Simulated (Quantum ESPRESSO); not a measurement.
Quantum ESPRESSO 7.5 runs on several systems. Levels: (1) DFT, PBE, plane waves, PseudoDojo 0.5 standard norm-conserving PBE (local tails restored to the Coulomb form); (2) DFT, PBE, plane waves, SSSP 1.1.2 efficiency PBE. Common settings: task = scf, tprnfor = true, tstress = false, k-point pools (-nk) = 8, diagonalization = david (default), mixing_mode = plain (default), mixing_beta = 0.7 (default), mixing_ndim = 8 (default).

One run each, counts alone.

```tsv
no.	system	kind	level	k_points	ecutwfc	ecutrho	occupations	smearing	degauss	conv_thr	cell edges (Å)	k-points computed	bands	electrons	layout	SCF iterations
1	unreconstructed Si(100) slab of 6 layers, 1x1, atoms displaced (Si6), unrelaxed, 6 atoms	group-14 elements, slab or sheet	(1)	8×8×1	36 Ry	144 Ry	smearing	mv	0.02 Ry	6e-09 Ry	3.8×3.8×18.8, vacuum 12	34	16	24	8 ranks	13
2	fcc Al with 3 Cu on Al sites, atoms displaced (Al5Cu3), unrelaxed at the host's lattice constant, 8 atoms	metal, bulk	(1)	3×3×3	92 Ry	368 Ry	smearing	mv	0.02 Ry	8e-09 Ry	5.7×5.7×5.7	14	43	72	8 ranks	13
3	bcc Ta, atoms displaced (Ta6), 6 atoms	metal, long cell	(2)	5×5×2	45 Ry	360 Ry	smearing	mv	0.02 Ry	6e-09 Ry	3.3×3.3×9.9	26	47	78	8 ranks	15
4	MoS2 sheet, 1x1, atoms displaced, 3 atoms	compound, slab or sheet	(1)	8×8×1	80 Ry	320 Ry	fixed	not set	not set	3e-09 Ry	3.2×3.2×17.1, vacuum 14	34	13	26	8 ranks	18
5	cubic fluorite ZrO2 (Zr2O4), 6 atoms	compound, bulk	(1)	7×7×7	84 Ry	336 Ry	fixed	not set	not set	6e-09 Ry	7.2×3.6×3.6	44	24	48	8 ranks	15
6	rock-salt NiO (type II order), antiferromagnetic, 4 atoms, spin-polarised from an antiferromagnetic start (nspin = 2, starting_magnetization ±0.2 on Ni)	compound, bulk, spin-polarised	(2)	9×9×9	45 Ry	360 Ry	smearing	gaussian	0.005 Ry	4e-09 Ry	5.1×5.1×5.1	85	29	48	8 ranks	18
7	Al(111) slab of 6 layers, 1x1, atoms displaced (Al6), unrelaxed, 6 atoms	metal, slab or sheet	(2)	10×10×1	45 Ry	360 Ry	smearing	mv	0.02 Ry	6e-09 Ry	2.9×2.9×20.7, vacuum 9	52	13	18	8 ranks	16
```

Changes, each made alone in every run:
A. diago_david_ndim: 2 (default) → 4

### Question
Where does each change help in SCF iterations, and where does it hurt (bar: 25 % and three or more)?

### Answer
- A helps for 4, 5 and costs for no system; within the bar: 1, 2, 3, 6, 7.

```
no.  before  A (ratio)
---  ------  ---------
1        13   15 (1.2)
2        13   13 (1.0)
3        15   15 (1.0)
4        18  13 (0.72)
5        15  11 (0.73)
6        18   18 (1.0)
7        16   17 (1.1)
```

Pairs with a ratio agree in their result (bars such as 1.0 meV/atom in energy, 0.020 μB/atom in absolute magnetization). An iteration's cost differs between solvers, so these counts don't give the time.
